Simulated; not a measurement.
Checking a run of the program on a (110) slab of MoSe2 (cut from a parent of space group no. 194; 24 atoms in the cell). The aim is a self-consistent single point with DFT, PBE, plane waves, PAW files.

Cell that was meant: a = 5.8473 Å, b = 14.1053 Å, c = 14.9891 Å, α = 90.00°, β = 90.00°, γ = 90.00°.

Part of the input:

Input:
```yaml
    - { symbol: Se, position: [0.91666700, 0.13105000, 0.66642400] }
    - { symbol: Se, position: [0.58333300, 0.86895000, 0.66642400] }
basis:
  ecutwfc: 145.0
kpoints:
  mp_grid: { grid: [3, 1, 1] }
hamiltonian:
```

The program printed (abridged):

```
   [... lines left out ...]
Bands: 221, of which v1, the nominal top of the filled ones, is band 184 counted from 1 (183 counted from 0)
Symmetry: 4 space group operations
k-points: 2 of 3
Initial density: superposition of atomic densities (neutral atoms: chi_scale 0, normalization atom)
Initial wavefunctions: pseudopotential atomic-orbital guess
Eigensolver: davidson
Functional: x = pbe(κ = 0.804, μ = 0.2195149727645171), c = pbe(β = 0.06672455060314922)
SCF iter   1: F=—  HF=-126831.172046 eV  |F-HF|=—  |Δ(HF+E_count)|=         —  Δρ=1.11e-1  dr2=2.44e2  ethr=3.10e-3  p=-0.000 e·Å  D=-3.88e-7 V/Å  ΔV_dip=0.00 eV  dr2_dipole=3.21e-7  V_vac-E_F(+/−)=3.38/3.38 eV  ⟨swp⟩=6.0  Hψ=1526  notcnv=0
all-band conjugate gradients solve this SCF's bands
efield: sawtooth ramp at fractional position 0.9500 (placed from the atoms, in the widest stretch of the axis that holds none …
   [... lines left out ...]
SCF 1 converged in 13 iterations: F = -126687.525317 eV  dr2 = 8.77e-8
Stability not checked (fill_not_monotonic)
Free energy (F): -126687.525317 eV
Internal energy: -126687.609480 eV  (E = F + TS)
E sigma→0 (E₀):  -126687.546358 eV
Entropy (-TS):   0.084163 eV (3.507 meV/atom)
Fermi energy:    1.665869 eV
Dipole field:    D = -0.000022 V/Å  (p = -0.000149 e·Å, saw-weighted, corrected)
Work function:   Φ+ = withheld (plateau slope 9.0e-2 eV/Å)   Φ− = withheld (plateau slope 9.0e-2 eV/Å)
   [... lines left out ...]
Levels:          The Fermi level and band energies are counted from a zero that moves with the ramp; work functions are not
   [... lines left out ...]
  atom  19  Se     0.01555097     1.29079843     0.22119196
  atom  20  Se    -0.01555097    -1.29079843     0.22119196
  atom  21  Se    -0.89548055     1.44129887    -0.42157334
  atom  22  Se     0.89548055    -1.44129887    -0.42157334
  atom  23  Se     0.89548055     1.44129887    -0.42157334
  atom  24  Se    -0.89548055    -1.44129887    -0.42157334
```

Q: Can these results be used? Check the input.

A: The run is not sound. The fault is a basis or grid far too coarse for these potentials. The error of an incomplete plane-wave basis or grid does not cancel at such settings. To fix it, restore the cutoff that the potentials need and check convergence. The run converged in 13 iterations without an error; against the sound input the free energy goes up by 19.4 eV/atom and the largest force goes from 2.229 to 1.811 eV/Å.

An input that runs soundly differs in these lines (not the only fix; some lines may just follow from the change or write a value another way):
```diff
-  ecutwfc: 145.0
+  ecutwfc: 420.0
```

With that input, the run converged in 12 iterations: free energy E − TS (on the zero of these files) -127153.2617 eV; largest force (vector length) 2.229 eV/Å (DFT, PBE, plane waves, PAW files).

On the sound input: the starting cell comes from a database of computed structures (which also holds hypothetical and non-ambient phases and stackings), without a prior relaxation at this level. The slab is cut from that crystal, and its faces are unrelaxed. Its lattice was rescaled in the plane by a random factor within 2.5 % of one. Spin polarisation is off. Forces in this geometry exceed 1 eV/Å.
